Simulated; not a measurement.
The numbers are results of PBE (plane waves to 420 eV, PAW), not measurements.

Plane-averaged electrostatic potential energy along the normal, in eV from the Fermi level, for a constructed model of the (0001) surface of hcp Ru, a layer of W in place of the second plane (bottom of the slab: a bare face, its two planes held):

(z (Å), V (eV)): (3.66, 5.04); (3.94, 5.04); (4.22, 5.04); (4.50, 5.03); (4.78, 5.02); (5.06, 5.01); (5.34, 4.97); (5.62, 4.90); (5.91, 4.76); (6.19, 4.46); (6.47, 3.86); (6.75, 2.65); (7.03, 0.12); (7.31, -6.25); (7.59, -17.29); (7.88, -26.28); (8.16, -27.07); (8.44, -19.12); (8.72, -8.10); (9.00, -1.99); (9.28, -2.78); (9.56, -10.63); (9.84, -21.73); (10.12, -28.09); (10.41, -25.36); (10.69, -15.42); (10.97, -5.34); (11.25, -1.97); (11.53, -5.34); (11.81, -15.41); (12.09, -25.33); (12.38, -28.01); (12.66, -21.56); (12.94, -10.49); (13.22, -2.80); (13.50, -2.14); (13.78, -8.33); (14.06, -19.35); (14.34, -27.23); (14.62, -26.34); (14.91, -17.29); (15.19, -6.46); (15.47, -1.38); (15.75, -2.29); (16.03, -8.43); (16.31, -17.07); (16.59, -23.08); (16.88, -23.80); (17.16, -18.96); (17.44, -10.65); (17.72, -3.96); (18.00, -3.64); (18.28, -11.28); (18.56, -22.08); (18.84, -27.78); (19.12, -24.01); (19.41, -13.57); (19.69, -3.60); (19.97, 0.96); (20.25, 2.84); (20.53, 3.74); (20.81, 4.18); (21.09, 4.39); (21.38, 4.50); (21.66, 4.55); (21.94, 4.58); (22.22, 4.59); (22.50, 4.60); (22.78, 4.60); (23.06, 4.60); (23.34, 4.60)

Set-up: 6 atoms, 10.9 Å thick at the start with caps and adatoms (thin: gaps and levels are the slab's own); mesh 16x16x1; 0.1 eV smearing; dipole correction on; 2 atoms held, the rest relaxed; start symmetry kept, larger cells not searched; no spin, no spin-orbit, no U. In PBE it is, or lies within 0.01 eV a 1x1 cell of, the lowest of the 2 structures of its composition computed so far; subsurface sites and larger cells were not tried.

The surface cell has an area of 6.41 Å². What dipole along the normal does the step between the two vacuum levels imply?

the top vacuum level lies 0.44 eV below the bottom one; p = −ε₀ A ΔV (ε₀ = 0.005526 e/(V·Å)) gives 0.02 e·Å a cell.
